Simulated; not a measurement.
**AlN, thickness series**

Base system: AlN in the zinc blende structure (space group F-43m, No. 216).

```
AlN
1.0
    0.00000     2.20127     2.20127
    2.20127     0.00000     2.20127
    2.20127     2.20127     0.00000
N Al
1 1
Direct
  0.75000   0.75000   0.75000
  0.00000   0.00000   0.00000
```

Cartesian axes are those of the cell as printed.

Free-standing slabs (2 atom(s) a layer) normal to [110] with 15 Å of vacuum; in-plane cell held at bulk.

The values are results of DFT with PBE, PAW potentials and a 420 eV plane-wave cutoff, no spin-orbit coupling, earlier PAW set, not measurements.

Notes on the quantities. layer's space group: with vacuum.

| case | gap character | band gap | thickness between the outermost nuclei | layer's space group | shortest interatomic distance |
|---|---|---|---|---|---|
| base | – | 3.31 eV | – | – | 190.6 pm |
| 1 layer | indirect, U → Γ | [?] | – | Pmm2 (No. 25) | [?] |
| 2 layers | indirect, k = (0.182, 3/8, 0) in the run's primitive reciprocal basis → Γ | 2.86 eV | 1.46 Å | Pmn2_1 (No. 31) | 177.5 pm |
| 3 layers | indirect, X → Γ | 1.59 eV | 3.11 Å | Pmm2 (No. 25) | 179.7 pm |
| 4 layers | indirect, k = (0.364, -1/2, 0) in the run's primitive reciprocal basis → Γ | 2.45 eV | 4.64 Å | Pmn2_1 (No. 31) | 179.4 pm |
| 5 layers | indirect, U → Γ | 2.28 eV | 6.20 Å | Pmm2 (No. 25) | 179.4 pm |
| 6 layers | indirect, k = (0.455, 3/8, 0) in the run's primitive reciprocal basis → Γ | 2.57 eV | 7.76 Å | Pmn2_1 (No. 31) | 179.4 pm |
| 7 layers | indirect, U → Γ | 2.53 eV | 9.31 Å | Pmm2 (No. 25) | 179.4 pm |

Task: Complete the table.

Result: 
- 1 layer, band gap: 1.21 eV
- 1 layer, shortest interatomic distance: 169.2 pm

Stability against distortions was not tested. This is not the structure that AlN has at room temperature and ambient pressure. Labels are those of the standard path for the cell's own space group.
